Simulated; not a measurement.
Te: alloy series

The reference is Te (space group P3_121, No. 152; a = 4.521 Å, c = 5.955 Å; made of chains).

The other end (x = 1) is Se (space group P3_121, No. 152; made of chains): 29.83 Å³/atom, gap 1.03 eV.

Se replaces a fraction x of Te; each row is one arrangement (x, atoms in the cell, starting space group or random), fully relaxed.

The values are results of PBE, no spin-orbit coupling, earlier PAW set, not measurements.

Notes on the quantities. deviation of the volume from the linear: Vegard-type) interpolation; gap character: in this cell's own zone, which can be folded.

```tsv
variant	deviation of the volume from the linear	shortest interatomic distance	mixing energy	band gap	gap character
base	–	2.889 Å	–	0.23 eV	–
x(Se) = 0.333, 6 atoms, P1	-2.3 %	2.657 Å	-10 meV/atom	0.57 eV	indirect, V → T
x(Se) = 0.5, 6 atoms, P1	-3.0 %	2.455 Å	-7 meV/atom	0.58 eV	indirect, k = (1/3, -0.400, -0.200) in the run's primitive reciprocal basis → k = (1/3, -0.200, -0.200) in the run's primitive reciprocal basis
x(Se) = 0.5, 6 atoms, P3_221	-3.6 %	2.645 Å	-9 meV/atom	0.49 eV	indirect, M–K (80 % along) → K
x(Se) = 0.5, 6 atoms, C2	-1.3 %	2.410 Å	-1 meV/atom	0.56 eV	indirect, C₂–Y₂ (40 % along) → C₂
x(Se) = 0.667, 6 atoms, P1	-2.1 %	2.430 Å	+1 meV/atom	0.62 eV	indirect, k = (1/4, -1/2, 0) in the run's primitive reciprocal basis → k = (3/8, -1/2, 0) in the run's primitive reciprocal basis
```

Each cell is one ordered arrangement of few atoms, which overstates ordering effects compared with a random alloy. Spin-orbit coupling, missing from the scalar runs, can matter with Te. Stability against distortions was not tested. No dispersion term is included, though the crystal is made of layers, chains or molecules, so its spacings can come out too wide. The zero or small gap of Te can change with the level of theory. Labels are those of the standard path for the cell's own space group.
